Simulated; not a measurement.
We look at the energy change from cell B to cell A (net 3 O added, other atoms rearranged, in a slab cell with four atoms a plane). Reaction: cell B + 3/2 O2 (gas) → cell A. Negative: the products are lower in energy.

Cell A: a stack of composition Al16H3N16O4 on the in-plane vectors of AlN (zinc blende, F-43m) (111), but not a cut of that crystal, 39 atoms, hexagonal cell of 6.23 Å (33.6 Å²), symmetry P3m1 within 0.02 Å, 11.0 Å thick under 16 Å of vacuum, so it may be strained; planes from bottom to top: H3 | N4 | Al4 | N4 | Al4 | N4 | Al4 | N4 | Al4 | O4, its two faces unlike (dipole correction applied); foreign atoms: three times H bound to 1 N at 1.03 Å; four times O bound to 1 Al at 1.82 Å; a model cell; spin state with PBE: parallel moments, net moment 5.0 μB a cell, k-point mesh 4×4×1.
```yaml
crystal:
  lattice:
    - [6.22700, 0.00000, 0.00000]
    - [3.11350, 5.39274, 0.00000]
    - [0.00000, 0.00000, 26.95479]
  atoms:
    - { symbol: N, position: [0.99980, 0.99980, 0.33336] }
    - { symbol: Al, position: [0.16667, 0.16667, 0.35603] }
    - { symbol: N, position: [0.99980, 0.50041, 0.33336] }
    - { symbol: Al, position: [0.17895, 0.66052, 0.35506] }
    - { symbol: N, position: [0.50041, 0.99980, 0.33336] }
    - { symbol: Al, position: [0.66052, 0.17895, 0.35506] }
    - { symbol: N, position: [0.50000, 0.50000, 0.33434] }
    - { symbol: Al, position: [0.66052, 0.66052, 0.35506] }
    - { symbol: N, position: [0.16667, 0.16667, 0.42540] }
    - { symbol: Al, position: [0.99970, 0.99970, 0.44957] }
    - { symbol: N, position: [0.16309, 0.66846, 0.42581] }
    - { symbol: Al, position: [0.99970, 0.50059, 0.44957] }
    - { symbol: N, position: [0.66846, 0.16309, 0.42581] }
    - { symbol: Al, position: [0.50059, 0.99970, 0.44957] }
    - { symbol: N, position: [0.66846, 0.66846, 0.42581] }
    - { symbol: Al, position: [0.50000, 0.50000, 0.44745] }
    - { symbol: N, position: [0.00129, 0.00129, 0.51985] }
    - { symbol: Al, position: [0.16667, 0.16667, 0.54511] }
    - { symbol: N, position: [0.00129, 0.49742, 0.51985] }
    - { symbol: Al, position: [0.16793, 0.66604, 0.54192] }
    - { symbol: N, position: [0.49742, 0.00129, 0.51985] }
    - { symbol: Al, position: [0.66604, 0.16793, 0.54192] }
    - { symbol: N, position: [0.50000, 0.50000, 0.51810] }
    - { symbol: Al, position: [0.66604, 0.66604, 0.54192] }
    - { symbol: N, position: [0.16667, 0.16667, 0.61753] }
    - { symbol: Al, position: [0.99550, 0.99550, 0.63714] }
    - { symbol: N, position: [0.16815, 0.66592, 0.61174] }
    - { symbol: Al, position: [0.99550, 0.50901, 0.63714] }
    - { symbol: N, position: [0.66592, 0.16815, 0.61174] }
    - { symbol: Al, position: [0.50901, 0.99550, 0.63714] }
    - { symbol: N, position: [0.66592, 0.66592, 0.61174] }
    - { symbol: Al, position: [0.50000, 0.50000, 0.63453] }
    - { symbol: H, position: [0.00076, 0.00076, 0.29524] }
    - { symbol: H, position: [0.00076, 0.49848, 0.29524] }
    - { symbol: H, position: [0.49848, 0.00076, 0.29524] }
    - { symbol: O, position: [0.95873, 0.95873, 0.70286] }
    - { symbol: O, position: [0.95873, 0.58254, 0.70286] }
    - { symbol: O, position: [0.58254, 0.95873, 0.70286] }
    - { symbol: O, position: [0.50000, 0.50000, 0.70213] }
```

Cell B: a stack of composition Al16H3N16O on the in-plane vectors of AlN (zinc blende, F-43m) (111), but not a cut of that crystal (its Al–N layers are stacked as in wurtzite, like cell A's), 36 atoms, hexagonal cell of 6.23 Å (33.6 Å²), symmetry P3m1 within 0.02 Å, 10.3 Å thick under 17 Å of vacuum, in-plane vectors held at the crystal's; planes from bottom to top: H3 | N4 | Al4 | N4 | Al4 | N4 | Al4 | N3 | Al4N | O, its two faces unlike (dipole correction applied); foreign atoms: three times H bound to 1 N at 1.03 Å; O bound to 3 Al at 1.92 Å; spin state with PBE: net moment 1.0 μB a cell, k-point mesh 4×4×1.
```xyz
36
Lattice="6.2270 0.0000 0.0000 3.1135 5.3927 0.0000 0.0000 0.0000 26.9548" Properties=species:S:1:pos:R:3 pbc="T T T"
N      0.0406     0.0234     8.9936
Al     1.5999     0.9237     9.6020
N      1.5999     2.7242     8.9936
Al     3.2101     3.5893     9.5851
N      3.1592     0.0234     8.9936
Al     4.7134     0.9854     9.5851
N      4.7134     2.7213     9.0413
Al     6.2168     3.5892     9.5851
N      1.6000     0.9238    11.4708
Al     0.0477     0.0275    12.1367
N      3.1337     3.6335    11.4922
Al     1.6000     2.7163    12.1366
N      4.7136     0.8971    11.4922
Al     3.1524     0.0275    12.1366
N      6.2934     3.6335    11.4922
Al     4.7135     2.7214    12.0476
N      0.0692     0.0400    14.0381
Al     1.6002     0.9239    14.7856
N      1.6001     2.6915    14.0378
Al     3.1729     3.6108    14.5899
N      3.1309     0.0400    14.0378
Al     4.7135     0.9425    14.5899
N      4.7135     2.7213    13.9357
Al     6.2540     3.6108    14.5894
N      1.5995     0.9234    16.9140
Al    -0.1301    -0.0751    17.2280
N      3.1950     3.5980    16.4536
Al     1.5998     2.9217    17.2278
N      4.7135     0.9680    16.4536
Al     3.3301    -0.0754    17.2278
N      6.2321     3.5981    16.4526
Al     4.7139     2.7216    17.0852
H      0.0471     0.0272     7.9659
H      1.6002     2.7168     7.9659
H      3.1529     0.0274     7.9659
O     -1.5135    -0.8738    18.2920
```

Reference: an isolated O2 molecule (triplet) in a box of 11 × 11 × 13 Å.

Plane-wave PAW calculations with the program, its default PAW set, cutoff 420 eV, 500 eV for r2SCAN. The structures are at rest with PBE, within the held lattices; other levels are single points on them. HSE06 runs on coarser k-point meshes, mended by the PBE difference between the two meshes. Neutral cells; Fermi-Dirac smearing of at most 0.05 eV in the solids, energies taken to zero width. The lattices are those relaxed with PBE or held as stated, so at other levels the solids can be strained, which adds to the spread. Larger cells are relaxed from a start prepared with the learned potential CHGNet, on a coarser mesh till forces fall under 0.03 eV/Å, which some starts already meet. A dispersion term (D3(BJ), or D4 for r2SCAN) was computed beside these levels and is taken off wherever the name lacks it. Static lattices, no vibrational contributions. Cells are local rest points, mostly with their start's symmetry. No search over spin orders was made beyond those shown. No correction for cell size. Cell A has symmetry P3m1 within 0.02 Å and got no random move, so less symmetric positions, which may lie lower, weren't tried. Cell B has symmetry P3m1 within 0.02 Å and got no random move, so less symmetric positions, which may lie lower, weren't tried.

**Question.** What is the computed value (HSE06)?

**Answer.** 1.80 eV, for cell B + 3/2 O2 (gas) → cell A.

**Question.** How does the value move with the functional?

**Answer.** 
```
Functional  value (eV)  less HSE06
----------  ----------  ----------
PBE               1.19       -0.61
r2SCAN            0.83       -0.97
```

The levels shown span 0.97 eV, from r2SCAN (0.83) to HSE06 (1.80).
